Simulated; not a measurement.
Bond-angle distributions (per cent of the angles at each element, bins of 10°) of a relaxed model of amorphous Ge-Sb-Te (Ge$_{12}$Sb$_{12}$Te$_{30}$) at 6.31 g/cm³. Calculation: PBE-D3(BJ), scalar-relativistic without spin-orbit coupling, PAW (unnamed code default set, large-core Te) (plane waves to 420 eV).

Preparation: random packing, a CHGNet melt and quench, and a DFT relaxation. The hot cell started wider than the set density and was brought back towards it in steps. It is the lowest in DFT energy of 4 quenches. It is a model cell: composition and starting density were chosen by hand, and all elements were melted together. The geometry includes D3(BJ) dispersion. Its density started from a set value of 6.06 and ended at 6.31 g/cm³. Cooling (nominally 20 K/ps over its main leg) ran many orders faster than in experiment, which tends to leave more defects and strain. One small periodic cell is one sample of the glass; other quenches scatter about these values. Volume and shape were free in the relaxation. Stress components on the final sampling reach 0.7 GPa. On a 2×2×2 Γ-centred mesh force components of up to 0.42 eV/Å stay, since the relaxation ran on one k-point at (1/4, 1/4, 1/4).

Bonds are counted up to Ge-Ge 2.85 Å, Ge-Sb 3.11 Å, Ge-Te 3.16 Å, Sb-Sb 3.38 Å, Sb-Te 3.42 Å, Te-Te 3.31 Å.

```
angle (°)  at Ge  at Sb  at Te
---------  -----  -----  -----
50-60          1      2      1
60-70          2      2      3
70-80          2     11     11
80-90         26     28     25
90-100        28     18     18
100-110       12      8     13
110-120       10      8      6
120-130        4      2      6
130-140        2      4      3
140-150        0      2      6
150-160        4      7      1
160-170        5      6      3
170-180        2      2      3
```

They go with these counts of neighbours within the cut-offs, cation contacts included: Ge mean 4.1, most often 4; Sb mean 5.8, most often 6; Te mean 3.7, most often 4.
